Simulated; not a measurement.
The reference is CdGa2Se4 (space group I-4, No. 82; a = 5.726 Å, c = 10.781 Å). Axes: x, y, z lie along a, b, c of the conventional cell.

All numbers come from DFT with PBEsol, PAW potentials and a 420 eV plane-wave cutoff, scalar-relativistic without spin-orbit coupling.

Modification: uniaxial strain ε_zz = −3.00 %, all other strain components held at zero; the atoms relax in the strained cell.

Task: Predict the stress tensor and what it implies for the stiffness.

Result: Stress of the strained cell less that of the base (GPa, compression positive):
```
   1.04    0.00    0.00
   0.00    1.04    0.00
   0.00    0.00    1.67
```

Then −Δσ_ii/ε with ε = -0.0300 gives secant stiffness values (nonlinear terms included at this strain): C33 ≈ 56 GPa, C13 ≈ 35 GPa and C23 ≈ 35 GPa.

Whether these cells are dynamically stable was not tested.
